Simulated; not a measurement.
The reference is WS2 (space group P6_3/mmc, No. 194; a = 3.115 Å, c = 11.772 Å; layered, stacked along the Cartesian z axis). Axes: x lies along a and z along c of the hexagonal cell.

All numbers come from PBEsol-D3(BJ) (plane waves to 420 eV, PAW, without spin-orbit coupling).

The change: tensor shear ε_xz = +0.67 % (engineering shear γ = 0.0134); the atoms relax in the strained cell.

Task: Predict the stress tensor and what it implies for the stiffness.

Result: Stress of the strained cell less that of the base (GPa, compression positive):
```
   0.01    0.00   -0.46
   0.00    0.02    0.00
  -0.46    0.00    0.04
```

Then −Δσ/γ with γ = 2ε = 0.0134 gives relaxed-ion elastic constants: C55 ≈ 34 GPa.

No phonon test of stability was made.

The program is a quantum-chemistry and plane-wave code.
